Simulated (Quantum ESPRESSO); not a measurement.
**Short convergence ladders for MnO (R3m, 4 atoms in the cell)**

```yaml
crystal:
  lattice:
    - [4.41780, 2.20890, 2.20890]
    - [2.20890, 4.41780, 2.20890]
    - [2.20890, 2.20890, 4.41780]
  atoms:
    - { symbol: Mn, position: [0.00327, 0.00327, 0.00327], spin: 5.0 }
    - { symbol: Mn, position: [0.50000, 0.50000, 0.50000], spin: -5.0 }
    - { symbol: O, position: [0.25000, 0.25000, 0.25000] }
    - { symbol: O, position: [0.75000, 0.75000, 0.75000] }
```
(The spins are starting values, not results.)

Base method: PBE+U, SSSP 1.1.2 efficiency (PBE) pseudopotentials (plane waves; Quantum ESPRESSO).

Base settings: ecutwfc = 55 Ry; ecutrho = 440 Ry; occupations = smearing; smearing = fd; degauss = 0.000734986 Ry; nspin = 2; potentials = {Mn1: mn_pbe_v1.5.uspp.F.UPF, Mn2: mn_pbe_v1.5.uspp.F.UPF, O: O.pbe-n-kjpaw_psl.0.1.UPF}; K_POINTS = automatic 4 4 4 0 0 0; HUBBARD = ortho-atomic; U Mn1-3d 3.9; U Mn2-3d 3.9 eV; conv_thr = 1e-09 Ry.

The count of work is k-points × plane waves × bands × iterations; it is no time. Core times come from one kind of shared machine, to one figure; runs under 30 s give none.

**Shifted k-point meshes**

Only quantities that move along the ladder and can be compared are tabulated.

| K_POINTS | free energy less the last step's (meV/atom) | pressure (GPa) | largest difference of a force vector from the last step's (eV/Å) | count of work / last | core time / last (rough) |
|---|---|---|---|---|---|
| automatic 2 2 2 1 1 1 | 149.89 | 10.91 | 0.087 | 0.0086 | 0.04 |
| automatic 4 4 4 1 1 1 | 3.50 | 10.25 | 0.001 | 0.040 | 0.06 |
| automatic 6 6 6 1 1 1 | 0.23 | 10.24 | 0.000 | 0.12 | 0.1 |
| automatic 8 8 8 1 1 1 | 0.02 | 10.25 | 0.000 | 0.26 | 0.3 |
| automatic 13 13 13 1 1 1 | 0.00 | 10.25 | 0.000 | 1.0 | 1 |

Coarsest K_POINTS that holds the pressure within 0.2 GPa of the last step, with all finer ones: automatic 4 4 4 1 1 1, at 0.040 of the last step's count of work and about 0.06 of the last step's time; the step before is off by 0.66 GPa.

Coarsest K_POINTS that holds the free energy within 5 meV/atom of the last step, with all finer ones: automatic 4 4 4 1 1 1, at 0.040 of the last step's count of work and about 0.06 of the last step's time; the step before is off by 150 meV/atom.

Coarsest K_POINTS that holds the forces within 0.01 eV/Å of the last step, with all finer ones: automatic 4 4 4 1 1 1, at 0.040 of the last step's count of work and about 0.06 of the last step's time; the step before is off by 0.087 eV/Å.

**The SCF threshold**

The mesh stays at the base's, so the ladder's end is converged at best in this setting alone.

Only quantities that move along the ladder and can be compared are tabulated; the gap is left out on so coarse a mesh.

| conv_thr | free energy less the last step's (meV/atom) | largest difference of a force vector from the last step's (eV/Å) | count of work / last | core time / last (rough) |
|---|---|---|---|---|
| 0.0073 Ry | 7.62 | 0.120 | 0.22 | 0.4 |
| 7.3e-05 Ry | 0.01 | 0.002 | 0.44 | 0.6 |
| 7.3e-07 Ry | 0.00 | 0.001 | 0.56 | 0.6 |
| 1e-09 Ry | 0.00 | 0.000 | 0.72 | 0.8 |
| 7.3e-14 Ry | 0.00 | 0.000 | 1.0 | 1 |

Coarsest conv_thr that holds the free energy within 5 meV/atom of the last step, with all finer ones: 7.3e-05 Ry, at 0.44 of the last step's count of work; the step before is off by 7.6 meV/atom.

Coarsest conv_thr that holds the forces within 0.01 eV/Å of the last step, with all finer ones: 7.3e-05 Ry, at 0.44 of the last step's count of work; the step before is off by 0.12 eV/Å.

On the base run: the starting cell has typed, rounded lattice constants, without a prior relaxation at this level. Its lattice was rescaled by up to half a per cent. One atom was moved a little off its site on purpose. The magnetic order is the one reached from the typed start; others were not searched systematically. With U or open f shells several self-consistent states can exist. In the base run, with a pressure of about 10 GPa the cell is away from its equilibrium volume at this level.
